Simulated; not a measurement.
## GaN, response to strain

The reference is GaN in the wurtzite structure (space group P6_3mc, No. 186; a = 3.218 Å, c = 5.243 Å). Axes: x lies along a and z along c of the hexagonal cell.

Strains are applied to the cell and any free atomic positions relax.

All numbers come from Kohn–Sham DFT with the PBE functional, run with PAW and 420 eV plane waves, no spin-orbit coupling.

Notes on the quantities. energy relative to the base: free energy F; pressure: mean of the normal stresses, compression positive.

```csv
variant,band gap,energy relative to the base,shortest interatomic distance,pressure
base,1.71 eV,0 meV/atom,1.967 Å,0.00 GPa
tensor shear ε_xz = +1.33 %,1.65 eV,+2.3 meV/atom,1.962 Å,0.01 GPa
tensor shear ε_xz = +2.00 %,1.61 eV,+5.3 meV/atom,1.960 Å,0.02 GPa
tensor shear ε_xz = +1.00 %,1.67 eV,+1.3 meV/atom,1.963 Å,0.01 GPa
tensor shear ε_xz = +0.67 %,1.69 eV,+0.6 meV/atom,1.965 Å,0.01 GPa
tensor shear ε_xz = +0.33 %,1.70 eV,+0.2 meV/atom,1.966 Å,0.00 GPa
tensor shear ε_xz = +1.67 %,1.63 eV,+3.7 meV/atom,1.961 Å,0.02 GPa
```

Whether these cells are dynamically stable was not tested.
